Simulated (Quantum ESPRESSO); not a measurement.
Quantum ESPRESSO run on a (100) slab of KZnF3 (cut from a parent of space group no. 221; 10 atoms in the cell): self-consistent single point.

Computed with PBE, PseudoDojo stringent norm-conserving (PBE) pseudopotentials (plane waves; Quantum ESPRESSO).

The change in words: atoms moved at random. Reference geometry:
```
KZnF3
1.0
    4.03083     0.00000     0.00000
    0.00000     4.03083     0.00000
    0.00000     0.00000    18.07110
K Zn F
2 2 6
Direct
  0.00000   0.00000   0.44401
  0.00000   0.00000   0.66798
  0.50000   0.50000   0.33202
  0.50000   0.50000   0.55599
  0.50000   0.50000   0.44401
  0.00000   0.50000   0.33202
  0.50000   0.00000   0.33202
  0.50000   0.50000   0.66798
  0.00000   0.50000   0.55599
  0.50000   0.00000   0.55599
```

Reference input (self-consistent single point, DFT, PBE, plane waves, PseudoDojo stringent norm-conserving (PBE) pseudopotentials): ecutwfc = 85 Ry; occupations = smearing; smearing = gauss; degauss = 0.0147 Ry; mixing_mode = local-TF; potentials = {K: K.upf, Zn: Zn.upf, F: F.upf}; K_POINTS = automatic 4 4 1 0 0 0; conv_thr = 1e-10 Ry; mixing_beta = 0.3. This run's input differs from it in these lines:

```diff
@@ -9,5 +9,3 @@
 &SYSTEM
-    ibrav = 6,
-    A = 4.03082600,
-    C = 18.07110000,
+    ibrav = 0,
     nat = 10,
@@ -29,14 +27,18 @@
 ATOMIC_POSITIONS {angstrom}
-K     0.00000000    0.00000000    8.02369490
-K     0.00000000    0.00000000   12.07109724
-Zn    2.01541300    2.01541300    6.00000276
-Zn    2.01541300    2.01541300   10.04740510
-F     2.01541300    2.01541300    8.02369490
-F     0.00000000    2.01541300    6.00000276
-F     2.01541300    0.00000000    6.00000276
-F     2.01541300    2.01541300   12.07109724
-F     0.00000000    2.01541300   10.04740510
-F     2.01541300    0.00000000   10.04740510
+K     0.04184400   -0.00607849    7.97999898
+K     0.00874689   -0.01933184   12.01706465
+Zn    2.03742131    2.05601954    5.96026442
+Zn    2.01720672    1.97517729   10.04160428
+F     2.01208354    1.97761594    8.05409049
+F    -0.04204152    2.01887951    6.02331448
+F     2.05245226   -0.00652994    6.00932745
+F     1.95882020    2.02282166   12.05398390
+F    -0.02268146    2.09214784   10.13624263
+F     2.02862202   -0.01824755   10.05591659
 K_POINTS {automatic}
 4 4 1  0 0 0
+CELL_PARAMETERS {angstrom}
+   4.03082600     0.00000000     0.00000000
+   0.00000000     4.03082600     0.00000000
+   0.00000000     0.00000000    18.07110000
```

Log, with long lists cut:

```
     Self-consistent Calculation

     iteration #  1     ecut=    85.00 Ry     beta= 0.30

     total energy              =   -1253.19456386 Ry
     estimated scf accuracy    <       1.23561988 Ry

     iteration #  2     ecut=    85.00 Ry     beta= 0.30

     total energy              =   -1252.98838059 Ry
     estimated scf accuracy    <       0.58961459 Ry

     iteration #  3     ecut=    85.00 Ry     beta= 0.30

     total energy              =   -1253.04901266 Ry
     estimated scf accuracy    <       0.10002395 Ry

   [... 25 blocks of this kind left out ...]

     iteration # 29     ecut=    85.00 Ry     beta= 0.30

     total energy              =   -1253.03374151 Ry
     estimated scf accuracy    <          2.3E-10 Ry

     iteration # 30     ecut=    85.00 Ry     beta= 0.30
     End of self-consistent calculation

     the Fermi energy is     0.8119 ev

!    total energy              =   -1253.03374151 Ry
     estimated scf accuracy    <          7.7E-11 Ry
     smearing contrib. (-TS)   =      -0.00000000 Ry
     internal energy E=F+TS    =   -1253.03374151 Ry

     convergence has been achieved in  30 iterations

     Forces acting on atoms (cartesian axes, Ry/au):

     atom    1 type  1   force =    -0.00265402   -0.00003299    0.00955814
     atom    2 type  1   force =    -0.00094414    0.00116799   -0.00110453
     atom    3 type  2   force =    -0.01607263   -0.01325373    0.03364871
     atom    4 type  2   force =    -0.00637189    0.00764061    0.03021144
     atom    5 type  3   force =    -0.00175419    0.00195003   -0.03230172
   [... lines left out ...]

     Total force =     0.076516     Total SCF correction =     0.000029

          total   stress  (Ry/bohr**3)                   (kbar)     P=        8.80
   0.00005088  -0.00000105   0.00000368            7.48       -0.15        0.54
  -0.00000105   0.00004939   0.00000376           -0.15        7.27        0.55
   0.00000368   0.00000376   0.00007922            0.54        0.55       11.65

   JOB DONE.
```

The run converged in 30 iterations. Against the reference run the free energy goes up by 12.6 meV/atom, the largest force goes from 0.405 to 1.018 eV/Å and the gap on the mesh goes from 3.049 to 2.244 eV. The full log also holds: “c_bands:  1 eigenvalues not converged”.

The starting cell comes from a database of computed structures (which also holds hypothetical and non-ambient phases and stackings), without a prior relaxation at this level. The slab is cut from that crystal, and its faces are unrelaxed. Its lattice was rescaled in the plane by a random factor within 2.5 % of one. For this run, on top of that: atoms moved at random. Spin polarisation is off, though cut faces can carry moments; a gap of a slab can lie between surface states. The two faces of this cut differ, and no dipole correction was used. Forces in this geometry exceed 1 eV/Å.

Cost on one core of a shared machine: roughly 8 min.
